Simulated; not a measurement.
A 111-atom cell of O vacancy in Ta2O5 (C2/c), charge 0, off equilibrium (a step of a relaxation). All values below come from PBE, PAW (plane waves to 420 eV). 2×2×2 shifted k-points, no spin polarisation. The relaxation began from the geometry relaxed at the charge before, with small random moves.

```
111
Lattice="12.923 0.000 0.163 0.000 9.852 0.000 -2.681 0.000 10.861" Properties=species:S:1:pos:R:3 pbc="T T T"
Ta     1.473     1.214     1.479
Ta     0.922     3.869     4.129
Ta     3.642     1.210     3.972
Ta     4.346     3.709     1.288
Ta     7.237     1.239     4.286
Ta     7.930     3.680     1.583
Ta    10.797     1.205     1.395
Ta    10.133     3.673     4.103
O     -0.326     0.547     1.366
O     -0.943     4.226     4.199
O      0.792     2.685     2.716
O      1.797     0.327     3.435
O      2.457     4.616     0.689
O      3.297     2.166     2.061
O      2.507     2.724     4.818
O      5.049     0.280     0.172
O      4.309     4.724     2.846
O      5.440     1.920     4.143
O      6.126     3.021     1.465
O      7.250     0.236     2.732
O      6.608     4.674     5.451
O      8.957     2.131     0.832
O      8.269     2.799     3.537
O      9.095     0.323     4.852
O      9.813     4.588     2.162
O     10.797     2.209     2.963
O     11.471     2.707     0.242
Ta     0.108     0.893     7.365
Ta    -0.558     3.715     9.609
Ta     2.371     1.329     9.403
Ta     2.980     3.662     6.726
Ta     5.930     1.247     9.724
Ta     6.566     3.648     7.008
Ta     9.459     1.227     6.823
Ta     8.780     3.704     9.545
O     -1.654     0.532     6.789
O     -2.345     4.399     9.489
O     -1.219     2.231    10.792
O     -0.578     2.674     8.059
O      0.558     0.300     9.166
O      1.074     4.510     6.125
O      1.920     2.111     7.508
O      1.317     2.845    10.206
O      3.632     0.247     5.556
O      2.944     4.700     8.267
O      4.174     1.962     9.631
O      4.779     2.986     6.849
O      5.911     0.234     8.169
O      5.241     4.670    10.881
O      7.577     2.103     6.249
O      6.956     2.796     8.958
O      7.781     0.339    10.305
O      8.456     4.587     7.584
O      9.451     2.216     8.375
O     10.094     2.671     5.669
Ta     1.474     6.196     1.424
Ta     0.783     8.604     4.173
Ta     3.731     6.231     3.997
Ta     4.362     8.666     1.203
Ta     7.298     6.148     4.319
Ta     7.923     8.599     1.574
Ta    10.790     6.150     1.393
Ta    10.121     8.632     4.124
O     -0.316     5.485     1.340
O     -1.016     9.335     4.070
O      0.142     7.137     5.309
O      0.775     7.657     2.589
O      1.784     5.336     3.360
O      2.440     9.511     0.712
O      3.309     7.081     2.040
O      2.641     7.754     4.762
O      5.002     5.184     0.139
O      4.311     9.620     2.832
O      5.495     6.870     4.192
O      6.128     7.926     1.423
O      7.293     5.173     2.739
O      6.567     9.597     5.437
O      8.933     7.038     0.819
O      8.293     7.725     3.538
O      9.140     5.263     4.875
O      9.787     9.512     2.155
O     10.809     7.132     2.959
O     11.453     7.648     0.235
Ta     0.104     6.149     6.901
Ta    -0.634     8.623     9.598
Ta     2.310     6.174     9.425
Ta     3.027     8.601     6.721
Ta     5.907     6.160     9.715
Ta     6.593     8.619     7.006
Ta     9.438     6.135     6.831
Ta     8.759     8.637     9.524
O     -1.662     5.466     6.786
O     -2.381     9.373     9.454
O     -1.241     7.154    10.705
O     -0.524     7.681     7.990
O      0.441     5.269     8.851
O      1.071     9.598     6.145
O      1.969     7.065     7.453
O      1.309     7.732    10.184
O      3.593     5.133     5.496
O      2.964     9.630     8.261
O      4.112     6.840     9.566
O      4.783     7.915     6.874
O      5.920     5.146     8.166
O      5.267     9.599    10.888
O      7.615     7.048     6.251
O      6.911     7.705     8.970
O      7.768     5.261    10.308
O      8.413     9.490     7.585
O      9.450     7.131     8.389
O     10.127     7.637     5.683
```

**Question.** Which atoms (counted from 1) feel the largest forces, and how much energy is released by the end of this relaxation?

**Answer.** 
```csv
atom,Fx,Fy,Fz,size (eV/Å)
Ta28,0.14,0.72,-0.67,0.99
O36,-0.80,0.04,-0.11,0.81
Ta31,-0.54,-0.41,0.27,0.73
O42,0.37,0.50,-0.16,0.64
Ta57,-0.35,0.52,-0.06,0.63
Ta34,0.23,-0.53,0.06,0.58
```
Relaxation lowers the energy by 0.29 eV.
